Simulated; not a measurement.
Cost and result by functional for the adsorption energy of OH on the 1x1 (10-10) surface of wurtzite ZnO (cut with top plane O + Zn), one in a 2x1 cell, started at the site 'hollow O-O-Zn-Zn-Zn', in the program (plane waves, PAW). Single points on the PBE structure, on one kind of machine; costs are rough ratios of the slab run's core time (references not counted) to the cheapest single point. r2SCAN's cost holds its higher cutoff (500 against 420 eV). Differences are taken against r2SCAN for comparison alone: no measured value is at hand, so the table doesn't rank accuracy. The points keep PBE's geometry, so the relaxation of a polaron and the settling of charge on one site are left out.

Set-up: 34 atoms, 9.4 Å thick at the start under the adsorbate (thin: gaps and levels are the slab's own); mesh 3x4x1; 0.01 eV smearing; dipole correction on; 16 atoms held, the rest relaxed; no symmetry held; spin-polarised, ending with about 0.7 μB a cell, a value that depends on the mesh; orders that need a larger cell were not tried, no spin-orbit, no U, no dispersion correction. The slab shows no gap on its mesh. At the end it is bonded to 2 Zn. In PBE it is, or lies within 0.03 eV of, the lowest of the starts that converged. These notes are the PBE run's. r2SCAN: The program's check for a lower electronic state was not made. Adsorption energies are against H2O(g) − ½ H2(g). A negative adsorption energy means that the adsorbate is more stable on the surface than in its reference.

```
functional                     relative cost  adsorption energy (eV)  less r2SCAN (eV)
-----------------------------  -------------  ----------------------  ----------------
RPBE                                       1                    1.45              0.10
r2SCAN                                     3                    1.35              0.00
PBE (the relaxed run's value)              –                    1.38              0.03
```

The values span 0.10 eV, while the single points' costs differ by a factor of roughly 3. Differences are of unrounded values.

The program is an electronic-structure code.
